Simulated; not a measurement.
# Mg2Sn, pressure series

Start from Mg$_{2}$Sn (space group Fm-3m, No. 225; a = 6.7614 Å).

Cell and atoms are relaxed at each pressure.

All numbers come from r2SCAN, PAW, 500 eV (no SOC).

Notes on the quantities. hole mass: degenerate bands, along [100].

```
variant            band gap                   hole mass  shortest interatomic distance  smallest direct gap  width of the top valence band
-----------------  --------  --------------------------  -----------------------------  -------------------  -----------------------------
base                0.20 eV  0.12, 0.24, 0.24 mₑ (at Γ)                        2.928 Å              2.01 eV                        2.78 eV
pressure −2 GPa     0.11 eV  0.11, 0.25, 0.25 mₑ (at Γ)                        2.975 Å                    ?                        2.66 eV
pressure −1 GPa     0.16 eV  0.11, 0.25, 0.25 mₑ (at Γ)                        2.950 Å              1.87 eV                        2.72 eV
pressure 0.9 GPa    0.23 eV  0.13, 0.24, 0.24 mₑ (at Γ)                        2.910 Å              2.10 eV                        2.82 eV
pressure 2.1 GPa    0.27 eV  0.13, 0.24, 0.24 mₑ (at Γ)                        2.887 Å              2.21 eV                        2.88 eV
pressure 4.5 GPa    0.33 eV  0.14, 0.24, 0.24 mₑ (at Γ)                        2.848 Å              2.40 eV                        2.99 eV
pressure 9 GPa      0.26 eV  0.16, 0.24, 0.24 mₑ (at Γ)                        2.789 Å              2.67 eV                        3.15 eV
pressure 15 GPa     0.18 eV  0.17, 0.24, 0.24 mₑ (at Γ)                        2.728 Å                    ?                        3.34 eV
pressure 22.5 GPa   0.08 eV  0.18, 0.24, 0.24 mₑ (at Γ)                        2.668 Å              2.78 eV                        3.53 eV
pressure 30 GPa           ?                           –                        2.621 Å                    –                              –
```

Question: Complete the table.

Answer: 
- pressure −2 GPa, smallest direct gap: 1.72 eV
- pressure 15 GPa, smallest direct gap: 2.75 eV
- pressure 30 GPa, band gap: zero

Load acts through the strain it causes; cell and atoms are relaxed under it. Effective masses come from finite differences of ±0.01 Å⁻¹. Whether these cells are dynamically stable was not tested. No other phases were tried under pressure.
